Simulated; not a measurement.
AlN under load (space group P6_3mc), PBEsol with spin-orbit coupling, rigid bands. Condition of this run: uniaxial stress zz = -2 GPa (compression positive) (the target of the relaxation). Band gap 4.10 eV, N_c = 4.28e18 cm⁻³ and N_v = 6.87e19 cm⁻³ at 300 K, conductivity masses along x (a = (3.11, 0.00, 0.00) Å; b = (-1.55, 2.69, 0.00) Å; c = (0.00, 0.00, 5.02) Å) of 0.310 mₑ (electrons) and 3.84 mₑ (holes). Take k_BT = 0.02585 eV.

Problem. What thermal injection velocity √(2k_BT/πm) limits a ballistic channel along the direction named?

Solution. 9.66e6 cm/s for electrons and 2.75e6 cm/s for holes, a ratio of √(m_h/m_e) = 3.52, for dilute carriers.

Problem. Find the intrinsic carrier density and the intrinsic Fermi level.

Solution. n_i = √(N_c N_v) exp(−E_g/2k_BT) = 1.71e19 × exp(−79.30) = 6.2e-16 cm⁻³. The level lies (k_BT/2) ln(N_v/N_c) = 36 meV from mid-gap (positive towards the conduction band). Each 0.1 eV added to the gap lowers n_i by a factor of 6.9.

Problem. A film of it is 2 nm thick, with its normal along the direction named. Estimate the confinement energies in an infinite well.

Solution. ħ²π²/(2m t²) = 0.376 eV·nm²/(m/mₑ × t²) gives 303 meV for electrons and 24.5 meV for holes, so the gap would widen to about 4.43 eV. Finite barriers and nonparabolic bands lower this, and with several valleys or bands the heaviest mass along the normal sets the lowest level, not this average.

Rigid bands with the computed gap; masses take one relaxation time for all states.
